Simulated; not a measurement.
Start from InAs in the zinc blende structure (space group F-43m, No. 216; a = 6.087 Å).

The other end (x = 1) is AgAs in the zinc blende structure (space group F-43m, No. 216; a hypothetical phase, not in the database extracts checked): 23.91 Å³/atom, gap zero; this end may not be an ambient phase.

The values are results of PBEsol, without spin-orbit coupling, not measurements.

Ag replaces a fraction x of In; each row is one arrangement (x, atoms in the cell, starting space group or random), fully relaxed.

One change was made to it. Results:

```json
[
 {"quantity": "mixing energy (to 0.01 eV only: unlike meshes or grids) (against an end that may be hypothetical)", "base": "–", "after": "-0.17 eV/atom"},
 {"quantity": "deviation of the volume from the linear (Vegard-type) interpolation", "base": "–", "after": "-8.9 %"},
 {"quantity": "mean first-shell distances", "base": "–", "after": "In–As 2.723 Å (end compound 2.636 Å), Ag–As 2.601 Å (end compound 2.495 Å)"}
]
```

Task: Which of these changes matches the shifts?
A) x(Ag) = 0.667, 6 atoms, P3m1
B) x(Ag) = 0.75, 8 atoms, Pmm2
C) x(Ag) = 0.25, 8 atoms, I-42m

Result: B, x(Ag) = 0.75, 8 atoms, Pmm2. For comparison, the mixing energy in the other runs: x(Ag) = 0.667, 6 atoms, P3m1 gives +0.02 eV/atom; x(Ag) = 0.25, 8 atoms, I-42m gives +0.03 eV/atom. In run B the cell did not stay zinc blende: on relaxing, some As atoms paired up into As–As bonds. Its negative mixing energy and small volume therefore belong to a reconstructed structure, and don't show that Ag and In mix well on the zinc blende lattice.

These are small ordered cells, not random alloys; other orderings at the same x differ. Whether these cells are dynamically stable was not tested. All final runs are without spin polarisation. A zero or small gap of InAs can be the functional's error rather than a property of the material.
